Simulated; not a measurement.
We consider LiGaO₂ (R-3m, No. 166, 4 atoms in the cell; start mp-8002; another space group than a measured phase of this formula), described by LDA (PAW).

Settings: plane-wave cutoff 500 eV, 16×16×16 k mesh, gaussian smearing 0.02 eV, scalar-relativistic PAW data made under PBE.

Cell (relaxed at this level):

```yaml
crystal:
  lattice:
    - [1.44030, 0.83156, 4.72459]
    - [-1.44030, 0.83156, 4.72459]
    - [0.00000, -1.66312, 4.72459]
  atoms:
    - { symbol: Li, position: [0.00000, 0.00000, 0.00000] }
    - { symbol: Ga, position: [0.50000, 0.50000, 0.50000] }
    - { symbol: O, position: [0.75752, 0.75752, 0.75752] }
    - { symbol: O, position: [0.24248, 0.24248, 0.24248] }
```

Predict the band gap.


band gap: 4.35 eV (on the SCF k mesh)

Note: the relaxation could not lower the start's symmetry, so the cell can be a saddle point above a distorted one.

Spin–orbit coupling is not included.

It cost around 90 core-seconds (rough) of CPU time.

A start named mp-… is a Materials Project structure, which need not be a measured phase.

The program is a first-principles code.
